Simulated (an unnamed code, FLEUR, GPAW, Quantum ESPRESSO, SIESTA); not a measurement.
# MgF2 (P1, 6 atoms in the cell) computed with different codes at matched settings

Self-consistent single point, at a second geometry (atoms moved at random). First geometry:

```
CELL_PARAMETERS angstrom
      4.73273     0.00000     0.00000
      0.00000     4.73273     0.00000
      0.00000     0.00000     3.12442
ATOMIC_POSITIONS crystal
  Mg 0.00000 0.00000 0.00000
  Mg 0.50000 0.50000 0.50000
  F  0.30300 0.30300 0.00000
  F  0.80300 0.19700 0.50000
  F  0.19700 0.80300 0.50000
  F  0.69700 0.69700 0.00000
```

Second geometry:
```yaml
crystal:
  lattice:
    - [4.73273, 0.00000, 0.00000]
    - [0.00000, 4.73273, 0.00000]
    - [0.00000, 0.00000, 3.12442]
  atoms:
    - { symbol: Mg, position: [0.00500, 0.01016, 0.98048] }
    - { symbol: Mg, position: [0.49105, 0.49242, 0.49583] }
    - { symbol: F, position: [0.29041, 0.28962, 0.01757] }
    - { symbol: F, position: [0.80705, 0.20493, 0.49770] }
    - { symbol: F, position: [0.20767, 0.79831, 0.50249] }
    - { symbol: F, position: [0.69883, 0.70455, 0.00593] }
```

Shared settings, as the unnamed code writes them: kpoints.mp_grid.grid = 4 4 6; scf.occupations.method = fermi_dirac; scf.occupations.width = 0.02 eV. Potentials and cutoffs stand in the table.

```json
[
 {"code": "FLEUR", "model": "PBE, all-electron FLAPW (FLEUR), scalar-relativistic valence", "ΔF from the first geometry (meV/atom)": "22.9", "pressure (GPa)": "–", "largest force (eV/Å)": "1.162", "gap on the mesh (eV)": "6.651", "cutoff": "Kmax 4.3 1/bohr"},
 {"code": "unnamed code", "model": "PBE, default PAW files", "ΔF from the first geometry (meV/atom)": "22.5", "pressure (GPa)": "-2.60", "largest force (eV/Å)": "1.145", "gap on the mesh (eV)": "6.497", "cutoff": "default"},
 {"code": "Quantum ESPRESSO", "model": "PBE, SSSP 1.1.2 efficiency (PBE) pseudopotentials", "ΔF from the first geometry (meV/atom)": "22.7", "pressure (GPa)": "-2.82", "largest force (eV/Å)": "1.160", "gap on the mesh (eV)": "6.466", "cutoff": "40 Ry"},
 {"code": "GPAW", "model": "PBE, GPAW PAW datasets PBE (gpaw-data 1.0.1)", "ΔF from the first geometry (meV/atom)": "22.8", "pressure (GPa)": "–", "largest force (eV/Å)": "1.160", "gap on the mesh (eV)": "6.494", "cutoff": "950 eV"},
 {"code": "SIESTA", "model": "GGA PBE, numerical atomic orbitals DZP, PseudoDojo PBE standard norm-conserving potentials (rewritten from UPF to PSML)", "ΔF from the first geometry (meV/atom)": "27.3", "pressure (GPa)": "-5.92", "largest force (eV/Å)": "1.279", "gap on the mesh (eV)": "6.213", "cutoff": "grid 300 Ry"}
]
```

Size of the force on each atom (eV/Å): Sizes of forces hide their directions.

| code | Mg1 | Mg2 | F3 | F4 | F5 | F6 |
|---|---|---|---|---|---|---|
| FLEUR | 1.107 | 0.566 | 1.162 | 0.145 | 0.480 | 0.434 |
| unnamed code | 1.091 | 0.560 | 1.145 | 0.142 | 0.469 | 0.425 |
| Quantum ESPRESSO | 1.095 | 0.555 | 1.160 | 0.145 | 0.474 | 0.427 |
| GPAW | 1.109 | 0.563 | 1.160 | 0.144 | 0.476 | 0.427 |
| SIESTA | 1.210 | 0.606 | 1.279 | 0.174 | 0.593 | 0.531 |

A dash marks a value that a program does not give, or that is left out as unsure.

Gaps are read on the mesh.

The spread over the programs that give each value: ΔF from the first geometry within 4.8 meV/atom; pressure within 3.32 GPa; largest force within 0.134 eV/Å; gap on the mesh within 0.438 eV.

SIESTA uses small atom-centred bases, whose incompleteness enters pressures, forces and empty levels differently from a plane-wave cutoff. FLEUR treats all electrons, but the usual bases taken here (sphere radii, linearisation, local orbitals, empty states) were not tested for convergence, so the values are no reference for the others. The unnamed code's pressure is given at a fixed set of plane waves, as the other plane-wave codes print theirs; with its correction for the finite basis it is -1.97 GPa (the shift of 0.63 GPa shows how far the cutoff is from converged). The pressure of GPAW is left out: its cutoff lies under the one at which its stress was checked. In the pressure, SIESTA (by 3.21) lies more than 1 GPa from the median of the plane-wave programs. In the gap, FLEUR (by 0.157) and SIESTA (by 0.281) lie more than 0.12 eV from the median of the plane-wave programs. In the force vectors, SIESTA (by 0.133) lies more than 0.08 eV/Å from the median of the plane-wave programs.

The starting cell has typed, rounded lattice constants, without a prior relaxation at this level. Its lattice was rescaled by a random factor within 2.5 % of one. For this run, on top of that: atoms moved at random.

Left out of this page: CP2K and Elk (unsound by tests on forces, stress, charge or solver warnings).

Keys are those of the unnamed code.
